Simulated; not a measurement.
We look at the energy of the reaction between neutral defects in AlN (wurtzite, P6₃mc). Reaction: cell B + Al (fcc) → cell A + 1/2 N2 (gas). The sign is products less reactants.

Cell A: a supercell of 72 sites of AlN (wurtzite, P6₃mc) with B on a N site (4 Al at 2.04–2.07 Å); spin state with PBE: net moment 2.0 μB a cell, k-point mesh 3×3×2.
```
CELL_PARAMETERS angstrom
      9.39063     0.00000     0.00000
     -4.69532     8.13253     0.00000
      0.00000     0.00000    10.03608
ATOMIC_POSITIONS crystal
  Al 0.22314 0.11262 0.25035
  Al 0.11252 0.22244 0.49945
  N  0.22310 0.10986 0.44159
  N  0.11069 0.22284 0.19118
  Al 0.22012 0.10965 0.75192
  Al 0.11034 0.22247 0.00042
  N  0.22021 0.11063 0.94145
  N  0.11130 0.22185 0.69017
  Al 0.22050 0.44574 0.24805
  Al 0.11152 0.55626 0.50028
  N  0.21727 0.44419 0.43887
  N  0.10906 0.55662 0.19031
  Al 0.22090 0.44348 0.74925
  Al 0.11064 0.55615 0.00040
  N  0.21953 0.44371 0.93876
  N  0.11151 0.55594 0.69075
  Al 0.22143 0.77844 0.24987
  Al 0.11131 0.88867 0.50057
  N  0.22212 0.77787 0.44109
  N  0.11016 0.88962 0.19203
  Al 0.22215 0.77788 0.75065
  Al 0.11061 0.88932 0.00170
  N  0.22160 0.77832 0.94103
  N  0.11128 0.88885 0.69104
  Al 0.55472 0.11308 0.24965
  Al 0.44277 0.20791 0.50886
  N  0.55653 0.10679 0.44031
  N  0.44303 0.22242 0.18654
  Al 0.55694 0.10939 0.75264
  Al 0.44370 0.22236 0.99606
  N  0.55635 0.11117 0.94180
  N  0.44236 0.21687 0.69731
  Al 0.54998 0.44948 0.23393
  Al 0.43604 0.56334 0.49769
  B  0.55713 0.44424 0.43982
  N  0.43905 0.56069 0.18153
  Al 0.55611 0.44416 0.74428
  Al 0.44239 0.55750 0.99356
  N  0.55450 0.44545 0.93776
  N  0.44328 0.55663 0.68977
  Al 0.55404 0.77922 0.24807
  Al 0.44377 0.88855 0.50022
  N  0.55553 0.78233 0.43891
  N  0.44330 0.89080 0.19029
  Al 0.55642 0.77904 0.74919
  Al 0.44379 0.88931 0.00032
  N  0.55615 0.78035 0.93873
  N  0.44411 0.88861 0.69069
  Al 0.88850 0.11121 0.25091
  Al 0.77854 0.22139 0.49974
  N  0.88979 0.10981 0.44124
  N  0.77731 0.22251 0.19192
  Al 0.88907 0.11079 0.74972
  Al 0.77782 0.22204 0.00154
  N  0.88855 0.11127 0.94078
  N  0.77802 0.22198 0.69083
  Al 0.88674 0.44512 0.24976
  Al 0.79239 0.55696 0.50929
  N  0.89347 0.44334 0.44037
  N  0.77722 0.55664 0.18664
  Al 0.89078 0.44302 0.75284
  Al 0.77757 0.55620 0.99610
  N  0.88881 0.44350 0.94196
  N  0.78354 0.55776 0.69776
  Al 0.88713 0.77654 0.25047
  Al 0.77732 0.88705 0.49949
  N  0.89015 0.77674 0.44169
  N  0.77692 0.88899 0.19122
  Al 0.89050 0.77995 0.75203
  Al 0.77738 0.88948 0.00045
  N  0.88933 0.77975 0.94157
  N  0.77808 0.88855 0.69022
```

Cell B: a supercell of 72 sites of AlN (wurtzite, P6₃mc) with B on an Al site (4 N at 1.66–1.70 Å); spin state with PBE: run without spin, k-point mesh 3×3×2.
```
CELL_PARAMETERS angstrom
      9.39063     0.00000     0.00000
     -4.69532     8.13253     0.00000
      0.00000     0.00000    10.03608
ATOMIC_POSITIONS crystal
  Al 0.22238 0.11143 0.24969
  Al 0.11639 0.22567 0.49998
  N  0.22192 0.11050 0.44007
  N  0.11225 0.22460 0.19197
  Al 0.22224 0.11115 0.75029
  Al 0.11212 0.22396 0.99954
  N  0.22240 0.11146 0.94131
  N  0.11113 0.22173 0.69004
  Al 0.22791 0.44729 0.25384
  Al 0.11639 0.55739 0.49998
  N  0.24740 0.45703 0.44774
  N  0.11225 0.55432 0.19197
  Al 0.22462 0.44565 0.74312
  Al 0.11212 0.55482 0.99954
  N  0.22396 0.44531 0.93566
  N  0.11113 0.55606 0.69004
  Al 0.22238 0.77762 0.24969
  Al 0.11111 0.88889 0.50014
  N  0.22192 0.77808 0.44007
  N  0.11111 0.88889 0.19051
  Al 0.22224 0.77776 0.75029
  Al 0.11111 0.88889 0.99997
  N  0.22240 0.77760 0.94131
  N  0.11111 0.88889 0.69117
  Al 0.55575 0.11121 0.24998
  Al 0.44261 0.22567 0.49998
  N  0.55495 0.11081 0.44112
  N  0.44568 0.22460 0.19197
  Al 0.55523 0.11095 0.74964
  Al 0.44518 0.22396 0.99954
  N  0.55515 0.11091 0.94105
  N  0.44394 0.22173 0.69004
  Al 0.55271 0.44729 0.25384
  B  0.44444 0.55556 0.50352
  N  0.54297 0.45703 0.44774
  N  0.44444 0.55556 0.18659
  Al 0.55435 0.44565 0.74312
  Al 0.44444 0.55556 0.99785
  N  0.55469 0.44531 0.93566
  N  0.44444 0.55556 0.66857
  Al 0.55271 0.77209 0.25384
  Al 0.44261 0.88361 0.49998
  N  0.54297 0.75260 0.44774
  N  0.44568 0.88775 0.19197
  Al 0.55435 0.77538 0.74312
  Al 0.44518 0.88788 0.99954
  N  0.55469 0.77604 0.93566
  N  0.44394 0.88887 0.69004
  Al 0.88879 0.11121 0.24998
  Al 0.77778 0.22222 0.50042
  N  0.88919 0.11081 0.44112
  N  0.77778 0.22222 0.19056
  Al 0.88905 0.11095 0.74964
  Al 0.77778 0.22222 0.99983
  N  0.88909 0.11091 0.94105
  N  0.77778 0.22222 0.69112
  Al 0.88879 0.44425 0.24998
  Al 0.77433 0.55739 0.49998
  N  0.88919 0.44505 0.44112
  N  0.77540 0.55432 0.19197
  Al 0.88905 0.44477 0.74964
  Al 0.77604 0.55482 0.99954
  N  0.88909 0.44485 0.94105
  N  0.77827 0.55606 0.69004
  Al 0.88857 0.77762 0.24969
  Al 0.77433 0.88361 0.49998
  N  0.88950 0.77808 0.44007
  N  0.77540 0.88775 0.19197
  Al 0.88885 0.77776 0.75029
  Al 0.77604 0.88788 0.99954
  N  0.88854 0.77760 0.94131
  N  0.77827 0.88887 0.69004
```

Reference: Al (fcc, Fm-3m), 1 atom in the cell, k-point mesh 26×26×26 on the run's own vectors. Conventional cell: a = b = c = 4.0416 Å, α = β = γ = 90.00°.

Reference: an isolated N2 molecule (singlet) in a box of 11 × 11 × 13 Å.

All numbers come from an electronic-structure code, plane waves with PAW, the program's default PAW set, cutoff 420 eV. The structures are at rest with PBE, within the held lattices; other levels are single points on them. HSE06 runs on coarser k-point meshes, mended by the PBE difference between the two meshes. Some cells are metallic or hold partly filled levels, where a hybrid on a coarse mesh is less sure. Neutral cells; Fermi-Dirac smearing of at most 0.10 eV in the solids, energies taken to zero width. The lattices are those relaxed with PBE, so at other levels the solids can be strained, which adds to the spread. Larger cells are relaxed from a start prepared with the learned potential CHGNet, on a coarser mesh till forces fall under 0.03 eV/Å, which some starts already meet. A dispersion term (D3(BJ), or D4 for r2SCAN) was computed beside these levels and is taken off wherever the name lacks it. Static lattices, no vibrational contributions. Cells are local rest points, mostly with their start's symmetry. No search over spin orders was made beyond those shown. No correction for cell size. Cell B has symmetry P3m1 within 0.02 Å and got no random move, so less symmetric positions, which may lie lower, weren't tried.

**Question.** Predict the value from PBE.

**Answer.** 4.63 eV, for cell B + Al (fcc) → cell A + 1/2 N2 (gas).

**Question.** What do the other levels give, and how wide is the spread?

**Answer.** 
```json
[
 {"Functional": "HSE06", "value (eV)": "4.35", "less PBE": "-0.28"}
]
```

The levels shown span 0.28 eV, from HSE06 (4.35) to PBE (4.63).
